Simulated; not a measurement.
The parent structure is Au in the fcc (Cu type) structure (space group Fm-3m, No. 225; a = 4.158 Å; relaxed with 0.1 eV smearing). Axes: x, y, z lie along the cube axes.

(Cell as relaxed with PBE.)

Levels (PAW, earlier PAW set): PBE (420 eV, scalar-relativistic without spin-orbit coupling); r2SCAN (500 eV, no SOC).

Each level relaxes its own structure.

```
base                      PBE    r2SCAN
-------------------  --------  --------
volume per atom      17.97 Å³  17.54 Å³
lattice parameter a   4.158 Å   4.124 Å
band gap                 zero      zero
```

Perturbation: biaxial strain +2.67 %, plane normal [001], relaxed out of plane (Cartesian); in-plane vectors clamped, the third vector and the atoms free.

```tsv
quantity	PBE	r2SCAN
energy relative to the base (free energy F)	+3.0 meV/atom	?
ratio −ε⊥/ε∥	1.74	?
mean in-plane stress (compression positive)	-0.9 GPa	?
```

Problem. Predict the r2SCAN column.

Solution. 
- energy relative to the base (free energy F), r2SCAN: +2.8 meV/atom
- ratio −ε⊥/ε∥, r2SCAN: 1.75
- mean in-plane stress (compression positive), r2SCAN: -0.9 GPa

The two agree on the in-plane stress. Neither level is exact; r2SCAN is the comparison here, not a measurement.

Stability against distortions was not tested.
